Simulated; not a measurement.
# The dispersion tail between sheets: SnS2 on HfS2

Two rigid sheets, SnS2 (1T) above HfS2 (1T) (upper sheet straight over the lower one, metal over metal), each with the shape of the free sheet, strained in plane to one cell (HfS2 by +0.6 %, SnS2 by -0.6 %, with a dipole correction), in a cell of 11.48 Å² and 31 Å height. The binding is the energy over the separate sheets in the same cell, negative where they attract. The registry is imposed and needn't be the lowest. Method: PBE with D3(BJ) dispersion (plane waves to 420 eV, PAW). All rows share a 12×12×1 k mesh and Fermi-Dirac smearing of 0.05 eV (energies taken to zero smearing), without spin polarisation or spin-orbit coupling. D is the distance between the sheets' middle planes. A pairwise dispersion term between thin sheets far apart falls as D⁻⁴, and each sheet also meets the other's periodic image at 31 Å - D, so the binding should be a line through zero in x = 10⁴·[D⁻⁴ + (31 - D)⁻⁴]. The D3 term is pairwise, without screening or many-body terms, which change the tail of real sheets.

```csv
x (Å⁻⁴),binding (meV/Å²),D (Å)
3.127,?,7.54
2.429,-5.82,8.04
1.919,-4.23,8.54
1.540,-3.16,9.04
1.036,-1.90,10.04
0.736,-1.25,11.04
```

Problem. Fit binding against x with a straight line, and predict the withheld value at x = 3.127.

Solution. With u = x - 1.5, the rows have u = 0.9290, 0.4190, 0.0400, -0.4640, -0.7640. Means: u 0.032000, binding -3.272. About the means, the sum of products is -4.9454 and the sum of squares of u is 1.8341; the slope is their ratio. Least squares gives binding = -3.186 - 2.6964·u. Residuals (row less fit): -0.129, 0.086, 0.134, 0.035, -0.124; standard error 0.140 (degrees of freedom: 3). The line's value at x = 0 is 0.86 meV/Å², where the pure form has zero; the sheets' thickness and shorter-ranged terms bend the rows away from it. At the withheld row, u = 1.6270, so binding = -3.186 - 2.6964 × 1.6270 = -7.573 meV/Å². The calculation gives -8.16 meV/Å², 0.587 meV/Å² below the prediction (8.5 % of the range of binding in the table). The row lies outside the fitted rows, so this is an extrapolation.

Closer gaps and one wider gap were run too and aren't shown. The withheld row is the closest shown. Only series that bind by over 0.15 meV/Å² in every row, and that the line meets within 4 % of their range, are tabulated.

Each row is one calculation, so residuals can be the form's limits or numerical noise.
